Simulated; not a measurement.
A structure of Ru-slab on Co-slab (a run towards one local minimum of the spacing) (layers strained to one cell; started ferromagnetic) off equilibrium:

```yaml
crystal:
  lattice:
    - [7.33565, 0.00000, 0.00000]
    - [-3.66783, 6.35286, 0.00000]
    - [0.00000, 0.00000, 32.77800]
  atoms:
    - { symbol: Co, position: [0.11111, 0.22222, 0.27457], spin: 1.7 }
    - { symbol: Co, position: [0.11111, 0.55556, 0.27457], spin: 1.7 }
    - { symbol: Co, position: [0.11111, 0.88889, 0.27457], spin: 1.7 }
    - { symbol: Co, position: [0.44444, 0.22222, 0.27457], spin: 1.7 }
    - { symbol: Co, position: [0.44444, 0.55556, 0.27457], spin: 1.7 }
    - { symbol: Co, position: [0.44444, 0.88889, 0.27457], spin: 1.7 }
    - { symbol: Co, position: [0.77778, 0.22222, 0.27457], spin: 1.7 }
    - { symbol: Co, position: [0.77778, 0.55556, 0.27457], spin: 1.7 }
    - { symbol: Co, position: [0.77778, 0.88889, 0.27457], spin: 1.7 }
    - { symbol: Co, position: [0.22222, 0.11111, 0.33544], spin: 1.7 }
    - { symbol: Co, position: [0.22222, 0.44444, 0.33544], spin: 1.7 }
    - { symbol: Co, position: [0.22222, 0.77778, 0.33544], spin: 1.7 }
    - { symbol: Co, position: [0.55556, 0.11111, 0.33544], spin: 1.7 }
    - { symbol: Co, position: [0.55556, 0.44444, 0.33544], spin: 1.7 }
    - { symbol: Co, position: [0.55556, 0.77778, 0.33544], spin: 1.7 }
    - { symbol: Co, position: [0.88889, 0.11111, 0.33544], spin: 1.7 }
    - { symbol: Co, position: [0.88889, 0.44444, 0.33544], spin: 1.7 }
    - { symbol: Co, position: [0.88889, 0.77778, 0.33544], spin: 1.7 }
    - { symbol: Co, position: [0.11111, 0.22222, 0.39630], spin: 1.7 }
    - { symbol: Co, position: [0.11111, 0.55556, 0.39630], spin: 1.7 }
    - { symbol: Co, position: [0.11111, 0.88889, 0.39630], spin: 1.7 }
    - { symbol: Co, position: [0.44444, 0.22222, 0.39630], spin: 1.7 }
    - { symbol: Co, position: [0.44444, 0.55556, 0.39630], spin: 1.7 }
    - { symbol: Co, position: [0.44444, 0.88889, 0.39630], spin: 1.7 }
    - { symbol: Co, position: [0.77778, 0.22222, 0.39630], spin: 1.7 }
    - { symbol: Co, position: [0.77778, 0.55556, 0.39630], spin: 1.7 }
    - { symbol: Co, position: [0.77778, 0.88889, 0.39630], spin: 1.7 }
    - { symbol: Co, position: [0.22222, 0.11111, 0.45717], spin: 1.7 }
    - { symbol: Co, position: [0.22222, 0.44444, 0.45717], spin: 1.7 }
    - { symbol: Co, position: [0.22222, 0.77778, 0.45717], spin: 1.7 }
    - { symbol: Co, position: [0.55556, 0.11111, 0.45717], spin: 1.7 }
    - { symbol: Co, position: [0.55556, 0.44444, 0.45717], spin: 1.7 }
    - { symbol: Co, position: [0.55556, 0.77778, 0.45717], spin: 1.7 }
    - { symbol: Co, position: [0.88889, 0.11111, 0.45717], spin: 1.7 }
    - { symbol: Co, position: [0.88889, 0.44444, 0.45717], spin: 1.7 }
    - { symbol: Co, position: [0.88889, 0.77778, 0.45717], spin: 1.7 }
    - { symbol: Ru, position: [0.42857, 0.28571, 0.53002] }
    - { symbol: Ru, position: [0.57143, 0.71429, 0.53002] }
    - { symbol: Ru, position: [0.71429, 0.14286, 0.53002] }
    - { symbol: Ru, position: [0.85714, 0.57143, 0.53002] }
    - { symbol: Ru, position: [0.00000, 0.00000, 0.53002] }
    - { symbol: Ru, position: [0.14286, 0.42857, 0.53002] }
    - { symbol: Ru, position: [0.28571, 0.85714, 0.53002] }
    - { symbol: Ru, position: [0.47619, 0.09524, 0.59515] }
    - { symbol: Ru, position: [0.61905, 0.52381, 0.59515] }
    - { symbol: Ru, position: [0.76190, 0.95238, 0.59515] }
    - { symbol: Ru, position: [0.90476, 0.38095, 0.59515] }
    - { symbol: Ru, position: [0.04762, 0.80952, 0.59515] }
    - { symbol: Ru, position: [0.19048, 0.23810, 0.59515] }
    - { symbol: Ru, position: [0.33333, 0.66667, 0.59515] }
    - { symbol: Ru, position: [0.42857, 0.28571, 0.66029] }
    - { symbol: Ru, position: [0.57143, 0.71429, 0.66029] }
    - { symbol: Ru, position: [0.71429, 0.14286, 0.66029] }
    - { symbol: Ru, position: [0.85714, 0.57143, 0.66029] }
    - { symbol: Ru, position: [0.00000, 0.00000, 0.66029] }
    - { symbol: Ru, position: [0.14286, 0.42857, 0.66029] }
    - { symbol: Ru, position: [0.28571, 0.85714, 0.66029] }
    - { symbol: Ru, position: [0.47619, 0.09524, 0.72542] }
    - { symbol: Ru, position: [0.61905, 0.52381, 0.72542] }
    - { symbol: Ru, position: [0.76190, 0.95238, 0.72542] }
    - { symbol: Ru, position: [0.90476, 0.38095, 0.72542] }
    - { symbol: Ru, position: [0.04762, 0.80952, 0.72542] }
    - { symbol: Ru, position: [0.19048, 0.23810, 0.72542] }
    - { symbol: Ru, position: [0.33333, 0.66667, 0.72542] }
```

Method: PBE+D3(BJ) (plane waves to 420 eV, PAW). No spin–orbit coupling. Its k-point mesh 5×5×1, Fermi–Dirac width 0.05 eV. A dipole correction is on.

### Question
What forces act on the atoms (eV/Å, in the order given)?

### Answer
```json
[
 {"atom": "Co1", "Fx": "0.006", "Fy": "0.000", "Fz": "0.164"},
 {"atom": "Co2", "Fx": "0.008", "Fy": "-0.003", "Fz": "0.159"},
 {"atom": "Co3", "Fx": "-0.003", "Fy": "-0.005", "Fz": "0.164"},
 {"atom": "Co4", "Fx": "0.000", "Fy": "0.002", "Fz": "0.165"},
 {"atom": "Co5", "Fx": "-0.001", "Fy": "0.008", "Fz": "0.159"},
 {"atom": "Co6", "Fx": "-0.006", "Fy": "-0.005", "Fz": "0.159"},
 {"atom": "Co7", "Fx": "-0.002", "Fy": "-0.001", "Fz": "0.165"},
 {"atom": "Co8", "Fx": "0.002", "Fy": "-0.001", "Fz": "0.165"},
 {"atom": "Co9", "Fx": "-0.003", "Fy": "0.005", "Fz": "0.164"},
 {"atom": "Co10", "Fx": "-0.006", "Fy": "-0.002", "Fz": "-0.475"},
 {"atom": "Co11", "Fx": "0.013", "Fy": "-0.011", "Fz": "-0.448"},
 {"atom": "Co12", "Fx": "-0.016", "Fy": "-0.006", "Fz": "-0.448"},
 {"atom": "Co13", "Fx": "-0.002", "Fy": "0.001", "Fz": "-0.451"},
 {"atom": "Co14", "Fx": "0.002", "Fy": "0.001", "Fz": "-0.451"},
 {"atom": "Co15", "Fx": "0.003", "Fy": "0.017", "Fz": "-0.448"},
 {"atom": "Co16", "Fx": "0.005", "Fy": "-0.004", "Fz": "-0.475"},
 {"atom": "Co17", "Fx": "0.000", "Fy": "-0.003", "Fz": "-0.451"},
 {"atom": "Co18", "Fx": "0.001", "Fy": "0.006", "Fz": "-0.475"},
 {"atom": "Co19", "Fx": "-0.033", "Fy": "0.022", "Fz": "0.452"},
 {"atom": "Co20", "Fx": "0.001", "Fy": "-0.042", "Fz": "0.327"},
 {"atom": "Co21", "Fx": "0.036", "Fy": "0.018", "Fz": "0.452"},
 {"atom": "Co22", "Fx": "-0.001", "Fy": "0.034", "Fz": "0.400"},
 {"atom": "Co23", "Fx": "0.036", "Fy": "0.022", "Fz": "0.327"},
 {"atom": "Co24", "Fx": "-0.037", "Fy": "0.020", "Fz": "0.327"},
 {"atom": "Co25", "Fx": "-0.028", "Fy": "-0.018", "Fz": "0.400"},
 {"atom": "Co26", "Fx": "0.030", "Fy": "-0.016", "Fz": "0.400"},
 {"atom": "Co27", "Fx": "-0.002", "Fy": "-0.040", "Fz": "0.452"},
 {"atom": "Co28", "Fx": "-0.087", "Fy": "-0.073", "Fz": "0.791"},
 {"atom": "Co29", "Fx": "0.401", "Fy": "0.090", "Fz": "0.165"},
 {"atom": "Co30", "Fx": "-0.123", "Fy": "-0.392", "Fz": "0.165"},
 {"atom": "Co31", "Fx": "-0.290", "Fy": "-0.071", "Fz": "0.725"},
 {"atom": "Co32", "Fx": "0.084", "Fy": "0.287", "Fz": "0.725"},
 {"atom": "Co33", "Fx": "-0.278", "Fy": "0.302", "Fz": "0.165"},
 {"atom": "Co34", "Fx": "0.107", "Fy": "-0.039", "Fz": "0.791"},
 {"atom": "Co35", "Fx": "0.207", "Fy": "-0.216", "Fz": "0.725"},
 {"atom": "Co36", "Fx": "-0.020", "Fy": "0.112", "Fz": "0.791"},
 {"atom": "Ru37", "Fx": "-0.029", "Fy": "-0.417", "Fz": "-0.189"},
 {"atom": "Ru38", "Fx": "0.284", "Fy": "-0.320", "Fz": "0.148"},
 {"atom": "Ru39", "Fx": "0.376", "Fy": "0.183", "Fz": "-0.189"},
 {"atom": "Ru40", "Fx": "-0.347", "Fy": "0.234", "Fz": "-0.189"},
 {"atom": "Ru41", "Fx": "0.000", "Fy": "0.000", "Fz": "-0.350"},
 {"atom": "Ru42", "Fx": "-0.419", "Fy": "-0.086", "Fz": "0.148"},
 {"atom": "Ru43", "Fx": "0.135", "Fy": "0.406", "Fz": "0.148"},
 {"atom": "Ru44", "Fx": "-0.008", "Fy": "0.041", "Fz": "-0.105"},
 {"atom": "Ru45", "Fx": "0.040", "Fy": "-0.014", "Fz": "-0.105"},
 {"atom": "Ru46", "Fx": "-0.057", "Fy": "-0.030", "Fz": "-0.266"},
 {"atom": "Ru47", "Fx": "-0.032", "Fy": "-0.027", "Fz": "-0.105"},
 {"atom": "Ru48", "Fx": "0.054", "Fy": "-0.035", "Fz": "-0.266"},
 {"atom": "Ru49", "Fx": "0.003", "Fy": "0.064", "Fz": "-0.266"},
 {"atom": "Ru50", "Fx": "0.000", "Fy": "0.000", "Fz": "-0.411"},
 {"atom": "Ru51", "Fx": "-0.017", "Fy": "-0.002", "Fz": "0.418"},
 {"atom": "Ru52", "Fx": "0.012", "Fy": "-0.003", "Fz": "0.440"},
 {"atom": "Ru53", "Fx": "0.010", "Fy": "-0.014", "Fz": "0.418"},
 {"atom": "Ru54", "Fx": "0.007", "Fy": "0.016", "Fz": "0.418"},
 {"atom": "Ru55", "Fx": "0.000", "Fy": "0.000", "Fz": "0.423"},
 {"atom": "Ru56", "Fx": "-0.009", "Fy": "-0.008", "Fz": "0.440"},
 {"atom": "Ru57", "Fx": "-0.003", "Fy": "0.012", "Fz": "0.440"},
 {"atom": "Ru58", "Fx": "-0.008", "Fy": "-0.008", "Fz": "-0.988"},
 {"atom": "Ru59", "Fx": "-0.003", "Fy": "0.010", "Fz": "-0.988"},
 {"atom": "Ru60", "Fx": "-0.008", "Fy": "0.000", "Fz": "-0.973"},
 {"atom": "Ru61", "Fx": "0.010", "Fy": "-0.003", "Fz": "-0.988"},
 {"atom": "Ru62", "Fx": "0.004", "Fy": "-0.006", "Fz": "-0.973"},
 {"atom": "Ru63", "Fx": "0.003", "Fy": "0.007", "Fz": "-0.973"},
 {"atom": "Ru64", "Fx": "0.000", "Fy": "0.000", "Fz": "-1.038"}
]
```
